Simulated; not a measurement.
The program is run on SiNi2 (Pnma, 12 atoms in the cell), and the run fails. The aim is a self-consistent single point with DFT, PBEsol, plane waves, PAW files made with PBE.

Cell that was meant: a = 4.8499 Å, b = 3.6382 Å, c = 6.8900 Å, α = 90.00°, β = 90.00°, γ = 90.00°.

Part of the input:

Input:
```yaml
  xc: pbesol
  pseudopotentials: { paw: { folder: ./paw }, kind: paw }
scf:
  occupations: { method: smearing, width: 0.1 eV }
output:
  forces: true
  eigenvalues: true
```

Output (repeated stretches shortened):

```
Error: YAML parse error: error: line 28 column 26: unknown occupation method `smearing` (expected fermi_dirac | gaussian | methfessel_paxton | cold | fixed | tetrahedron | tetrahedron_uncorrected | explicit)
  --> <input>:28:26
   |
26 |   pseudopotentials: { paw: { folder: ./paw }, kind: paw }
27 | scf:
28 |   occupations: { method: smearing, width: 0.1 eV }
   |                          ^ unknown occupation method `smearing` (expected fermi_dirac | gaussian | methfessel_paxton | cold | fixed | tetrahedron | [...]
29 | output:
30 |   forces: true
   |
```

From the messages shown, name the fault and mend the input.

The fault is a value that the program does not know. The key takes a closed list of words, and names differ between codes. To fix it, use one of the words that the key accepts. The program stopped before any SCF iteration.

The sound input it was made from differs as follows (other fixes are possible):
```diff
-  occupations: { method: smearing, width: 0.1 eV }
+  occupations: { method: methfessel_paxton, width: 0.1 eV }
```

With that input, the run converged in 9 iterations: free energy E − TS (on the zero of these files) -48933.0999 eV; Fermi level (on the code's own zero) 18.58 eV; pressure 12.05 GPa; largest force (vector length) 0.113 eV/Å (DFT, PBEsol, plane waves, PAW files made with PBE).

On the sound input: the starting cell comes from a database of computed structures (which also holds hypothetical and non-ambient phases and stackings), without a prior relaxation at this level. Its lattice was rescaled by a random factor within 2.5 % of one. Spin polarisation is off. With a pressure of about 12 GPa the cell is away from its equilibrium volume at this level. The program's pressure includes its estimate of the finite-basis (Pulay) stress.
